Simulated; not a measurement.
Start of a relaxation of N4Si3 (beta-Si3N4 type start, 28-atom cell) (held in this type by symmetry, stable or not):

```yaml
crystal:
  lattice:
    - [0.00000, 0.00000, 5.81040]
    - [7.60454, 0.00000, 0.00000]
    - [-3.80227, 6.58572, 0.00000]
  atoms:
    - { symbol: Si, position: [0.37500, 0.23108, 0.82495] }
    - { symbol: Si, position: [0.87500, 0.23108, 0.82495] }
    - { symbol: Si, position: [0.12500, 0.76892, 0.17505] }
    - { symbol: Si, position: [0.62500, 0.76892, 0.17505] }
    - { symbol: Si, position: [0.12500, 0.40613, 0.23108] }
    - { symbol: Si, position: [0.62500, 0.40613, 0.23108] }
    - { symbol: Si, position: [0.37500, 0.59387, 0.76892] }
    - { symbol: Si, position: [0.87500, 0.59387, 0.76892] }
    - { symbol: Si, position: [0.37500, 0.17505, 0.40613] }
    - { symbol: Si, position: [0.87500, 0.17505, 0.40613] }
    - { symbol: Si, position: [0.12500, 0.82495, 0.59387] }
    - { symbol: Si, position: [0.62500, 0.82495, 0.59387] }
    - { symbol: N, position: [0.37500, 0.33333, 0.66667] }
    - { symbol: N, position: [0.87500, 0.33333, 0.66667] }
    - { symbol: N, position: [0.12500, 0.66667, 0.33333] }
    - { symbol: N, position: [0.62500, 0.66667, 0.33333] }
    - { symbol: N, position: [0.37500, 0.96919, 0.66985] }
    - { symbol: N, position: [0.87500, 0.96919, 0.66985] }
    - { symbol: N, position: [0.12500, 0.03081, 0.33015] }
    - { symbol: N, position: [0.62500, 0.03081, 0.33015] }
    - { symbol: N, position: [0.12500, 0.29934, 0.96919] }
    - { symbol: N, position: [0.62500, 0.29934, 0.96919] }
    - { symbol: N, position: [0.37500, 0.70066, 0.03081] }
    - { symbol: N, position: [0.87500, 0.70066, 0.03081] }
    - { symbol: N, position: [0.37500, 0.33015, 0.29934] }
    - { symbol: N, position: [0.87500, 0.33015, 0.29934] }
    - { symbol: N, position: [0.12500, 0.66985, 0.70066] }
    - { symbol: N, position: [0.62500, 0.66985, 0.70066] }
```

The numbers are results of PBE (plane waves to 420 eV, PAW), not measurements. Spin–orbit coupling is left out. Its k-point mesh 4×4×4, Fermi–Dirac width 0.01 eV.

Held fixed: nothing of the cell; free forces relaxed under 0.03 eV/Å.

Q: What does it relax into, and how much energy is released?

A: The energy falls by 0.118 eV, and the end has space group P6_3/m, which the start had and the run cannot lower.

```yaml
crystal:
  lattice:
    - [0.00000, 0.00000, 5.85318]
    - [7.66349, 0.00000, 0.00000]
    - [-3.83174, 6.63677, 0.00000]
  atoms:
    - { symbol: Si, position: [0.37500, 0.23100, 0.82491] }
    - { symbol: Si, position: [0.87500, 0.23100, 0.82491] }
    - { symbol: Si, position: [0.12500, 0.76900, 0.17509] }
    - { symbol: Si, position: [0.62500, 0.76900, 0.17509] }
    - { symbol: Si, position: [0.12500, 0.40609, 0.23100] }
    - { symbol: Si, position: [0.62500, 0.40609, 0.23100] }
    - { symbol: Si, position: [0.37500, 0.59391, 0.76900] }
    - { symbol: Si, position: [0.87500, 0.59391, 0.76900] }
    - { symbol: Si, position: [0.37500, 0.17509, 0.40609] }
    - { symbol: Si, position: [0.87500, 0.17509, 0.40609] }
    - { symbol: Si, position: [0.12500, 0.82491, 0.59391] }
    - { symbol: Si, position: [0.62500, 0.82491, 0.59391] }
    - { symbol: N, position: [0.37500, 0.33333, 0.66667] }
    - { symbol: N, position: [0.87500, 0.33333, 0.66667] }
    - { symbol: N, position: [0.12500, 0.66667, 0.33333] }
    - { symbol: N, position: [0.62500, 0.66667, 0.33333] }
    - { symbol: N, position: [0.37500, 0.96911, 0.67000] }
    - { symbol: N, position: [0.87500, 0.96911, 0.67000] }
    - { symbol: N, position: [0.12500, 0.03089, 0.33000] }
    - { symbol: N, position: [0.62500, 0.03089, 0.33000] }
    - { symbol: N, position: [0.12500, 0.29910, 0.96911] }
    - { symbol: N, position: [0.62500, 0.29910, 0.96911] }
    - { symbol: N, position: [0.37500, 0.70090, 0.03089] }
    - { symbol: N, position: [0.87500, 0.70090, 0.03089] }
    - { symbol: N, position: [0.37500, 0.33000, 0.29910] }
    - { symbol: N, position: [0.87500, 0.33000, 0.29910] }
    - { symbol: N, position: [0.12500, 0.67000, 0.70090] }
    - { symbol: N, position: [0.62500, 0.67000, 0.70090] }
```
